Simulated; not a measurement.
The parent structure is Ti (space group P6/mmm, No. 191; a = 4.5810 Å, c = 2.8322 Å; a cell from a computed database, its experimental status unchecked; relaxed with 0.1 eV smearing). Axes: x lies along a and z along c of the hexagonal cell.

(Cell as relaxed with PBE.)

Levels (PAW, earlier PAW set): PBE (420 eV, no SOC); r2SCAN (500 eV, no SOC).

Each level relaxes its own structure.

```json
[
 {"base": "volume per atom", "PBE": "17.16 Å³", "r2SCAN": "17.03 Å³"},
 {"base": "lattice parameter a", "PBE": "4.581 Å", "r2SCAN": "4.568 Å"},
 {"base": "band gap", "PBE": "zero", "r2SCAN": "zero"}
]
```

Perturbation: uniaxial strain ε_yy = −2.85 %, all other strain components held at zero; the atoms relax in the strained cell.

| quantity | PBE | r2SCAN |
|---|---|---|
| shortest interatomic distance | 2.565 Å | 2.553 Å |
| energy relative to the base (free energy F) | +8.8 meV/atom | +9.3 meV/atom |
| pressure (mean of the normal stresses, compression positive) | 3.4 GPa | 3.5 GPa |

PBE's shortest interatomic distance lies 0.012 Å above r2SCAN's (0.5 %); PBE's energy relative to the base lies 0.5 meV/atom below r2SCAN's. Neither level is exact; r2SCAN is the comparison here, not a measurement.

No phonon test of stability was made. All final runs are without spin polarisation. This is not the structure that Ti has at room temperature and ambient pressure.
